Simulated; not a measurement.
Reference: BAs (F-43m), PBE with spin-orbit coupling, rigid bands (plane waves, PAW); axes and stresses refer to this cell.

```xyz
2
Lattice="0.0000 2.3839 2.3839 2.3839 0.0000 2.3839 2.3839 2.3839 0.0000" Properties=species:S:1:pos:R:3 pbc="T T T"
B      0.0000     0.0000     0.0000
As     1.1920     1.1920     1.1920
```

The band gap comes out as 1.12 eV and the electron conductivity mass comes out as 0.31 mₑ. The hole conductivity mass is 0.35 mₑ.

### Question
After one change the values are band gap 0.75 eV; electron conductivity mass 0.31 mₑ; hole conductivity mass 0.29 mₑ. What was changed between the two runs?
(A) biaxial stress in (001) of 9.6 GPa (compression positive)
(B) uniaxial stress along [001] of -3.2 GPa (compression positive)
(C) biaxial stress in (111) of -3.2 GPa (compression positive)
(D) hydrostatic pressure of 19.2 GPa (compression positive)

### Answer
A, biaxial stress in (001) of 9.6 GPa (compression positive)

Masses are for dilute carriers at 300 K, harmonic means over directions unless an axis is named. Stresses and pressures are the targets of the relaxation.  The structure type is held under load, also where the real crystal would transform.
